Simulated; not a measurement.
Slabs of growing thickness of the unreconstructed (100) surface of rock-salt NbC (top plane C + Nb, bottom plane C + Nb), cut through 2 bonds a cell: one cell (area 10.059 Å²), one k-mesh (12x12x1), Fermi-Dirac smearing 0.1 eV, no spin, all atoms relaxed, both faces alike. ε = E − N × (-2402.08 eV), an offset taken to keep the numbers short.

The numbers are results of PBE (plane waves to 420 eV, PAW), not measurements.

| atoms N | ε (eV) | work function (eV) |
|---|---|---|
| 8 | 1.171 | 3.60 |
| 10 | 1.034 | 3.69 |
| 12 | 0.792 | 3.71 |
| 14 | 0.706 | 3.72 |
| 16 | 0.551 | 3.72 |
| 20 | 0.225 | 3.74 |
| 24 | ? | 3.75 |

Task: Fit ε = 2Aγ + N δ to the rows given, find the surface energy γ and predict ε for the thickest slab.

Result: Least squares gives δ = -0.0783 eV an atom and an intercept of 1.790 eV, so γ = 1.790/(2 × 10.059) eV/Å² × 16.02 = 1.43 J/m². For N = 24: 1.790 + 24 × (-0.0783) = -0.089 eV; the run gave -0.105 eV, 0.016 eV from the prediction. Against a separate bulk run in a cell laid along the same planes the thickest slab gives γ = 1.39 J/m².

Left out: N = 4, N = 6 (under 5 Å); 1 run of this family that did not converge or found no flat vacuum level.
